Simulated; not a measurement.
AlB2-type NbB2, treated with PBE-D4 (PAW).

Settings: plane-wave cutoff 500 eV, no spin polarisation, scalar-relativistic PAW data made under PBE.

Computed at the level's own relaxed cell.

### Question
What does this level give for the volume per atom, lattice constant a and lattice parameter c?

### Answer

- volume per atom = 9.05 Å³/atom
- lattice constant a = 3.092 Å
- lattice parameter c = 3.279 Å

Cost on a shared machine: roughly 20 core-seconds.

The program is a quantum-chemistry and plane-wave code.
